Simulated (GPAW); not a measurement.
GPAW run on LuBr₃ (P6_3/mmc, 8 atoms in the cell): self-consistent single point.

Level of theory: vdW-DF-cx, GPAW PAW datasets PBE (gpaw-data 1.0.1) (plane waves; GPAW).

```xyz
8
Lattice="10.0627 0.0000 0.0000 -5.0314 8.7146 0.0000 0.0000 0.0000 3.6046" Properties=species:S:1:pos:R:3 pbc="T T T"
Lu     0.0000     5.8097     2.7034
Lu     5.0314     2.9049     0.9011
Br     0.0000     3.7573     0.9011
Br     5.0314     4.9573     2.7034
Br     6.8088     1.8786     2.7034
Br    -1.7775     6.8359     0.9011
Br     1.7775     6.8359     0.9011
Br     3.2539     1.8786     2.7034
```

Reference input (self-consistent single point, DFT LDA (Perdew-Wang 92), plane waves, GPAW PAW datasets LDA (gpaw-data 1.0.1)): mode = pw; ecut = 850 eV; xc = LDA; kpts = 2 2 5; mesh shift (steps) = 0.5 0.5 0.5; occupations.name = fermi-dirac; occupations.width = 0.02 eV; nbands = -4; convergence.bands = -2; symmetry.symmorphic = false; symmetry.tolerance = 0.0005; maxiter = 100. This run's input differs from it in these lines:

```diff
@@ -20,3 +20,3 @@
 calc = GPAW(mode={'name': 'pw', 'ecut': 850},
-            xc='LDA',
+            xc={'name': 'vdW-DF-cx', 'backend': 'libvdwxc'},
             kpts=monkhorst_pack((2, 2, 5)) + [0, 0, 0.5 / 5],
```

Its files differ too (potentials: GPAW PAW datasets PBE (gpaw-data 1.0.1)).

The program printed (abridged):

```
     iter     time        total  log10-change:
                         energy   eigst   dens
iter:   1 --:--:--   323.824927   +0.04
iter:   2 --:--:--   323.908649   -0.92  -1.39
iter:   3 --:--:--   324.279757   -1.69  -1.42
iter:   4 --:--:--   324.361149   -1.46  -1.57
iter:   5 --:--:--   324.323342   -2.27  -1.77
iter:   6 --:--:--   324.277438   -2.54  -2.13
iter:   7 --:--:--   324.349002   -2.52  -2.11
iter:   8 --:--:--   324.349960   -3.44  -2.87
iter:   9 --:--:--   324.347944c  -3.39  -3.00
iter:  10 --:--:--   324.349350c  -3.63  -2.77
iter:  11 --:--:--   324.349507c  -3.89  -2.98
   [... lines left out ...]
iter:  16 --:--:--   324.350051c  -4.95  -3.98
iter:  17 --:--:--   324.350052c  -5.03  -4.00
iter:  18 --:--:--   324.350051c  -5.16  -4.15c
iter:  19 --:--:--   324.350042c  -5.12  -4.18c
iter:  20 --:--:--   324.350043c  -4.87  -4.66c
iter:  21 --:--:--   324.350043c  -5.04  -4.86c
iter:  22 --:--:--   324.350043c  -5.12  -5.02c
   [... 56 lines left out ...]
iter:  79 --:--:--   324.350043c  -6.87  -9.93c
iter:  80 --:--:--   324.350043c  -6.94  -10.06c
iter:  81 --:--:--   324.350043c  -6.96  -10.25c
iter:  82 --:--:--   324.350043c  -7.33  -10.74c
iter:  83 --:--:--   324.350043c  -7.42c -10.89c
Converged after 83 iterations.

Dipole moment: (0.000000, -0.000000, -0.000000) |e|*Ang

Energy contributions relative to reference atoms: (reference = -1217987.956671)

Kinetic:        +80.438458
Potential:      -77.877097
External:        +0.000000
XC:            +322.455621
Entropy (-ST):   -0.000000
Local:           -0.666938
SIC:             +0.000000
--------------------------
Free energy:   +324.350043
Extrapolated:  +324.350043

Non-local vdW-DF-cx correlation energy: 10.926113
Semilocal GGA_X_LV_RPW86+LDA_C_PW energy: -733.568819
(Not including atomic contributions)
Showing only first 2 kpts
 Kpt  Band  Eigenvalues  Occupancy
  0    44     -0.67811    2.00000
  0    45     -0.20250    2.00000
  0    46      3.27589    0.00000
  0    47      3.54203    0.00000

  1    44     -0.57517    2.00000
   [... lines left out ...]
Fermi level: 1.34815
Gap: 3.426 eV
Direct gap: 3.478 eV
   [... lines left out ...]
  2 Br    0.00000   -0.34710    0.00000
  3 Br    0.00000    0.34710   -0.00000
  4 Br    0.30060   -0.17355   -0.00000
  5 Br   -0.30060    0.17355    0.00000
  6 Br    0.30060    0.17355    0.00000
  7 Br   -0.30060   -0.17355    0.00000

Stress tensor:
    -0.004761    -0.000000     0.000000
    -0.000000    -0.004761     0.000000
     0.000000     0.000000    -0.007699
Stress (GPa, Voigt): [-0.7628 -0.7628 -1.2335  0.      0.     -0.    ]
```

The run converged in 83 iterations. The large positive total energy doesn't mean that the crystal is unbound: the reference atoms are those of the PBE datasets, whose core electrons have another exchange-correlation energy than under vdW-DF-cx, so it is no cohesive energy and can't be compared with the LDA run's. GPAW prints stress with tension positive. Against the reference run the pressure goes from -0.86 to 0.92 GPa, the largest force goes from 0.042 to 0.347 eV/Å and the gap on the mesh goes from 3.225 to 3.426 eV.

The starting cell comes from a database of computed structures (a hypothetical phase with chains of face-sharing LuBr₆ trigonal prisms, whereas real LuBr₃ is layered, of the BiI₃ type), without a prior relaxation at this level. Its lattice was rescaled by a random factor within 2.5 % of one. Spin-orbit coupling is off.

Cost on one core of a shared machine: roughly 9 min.
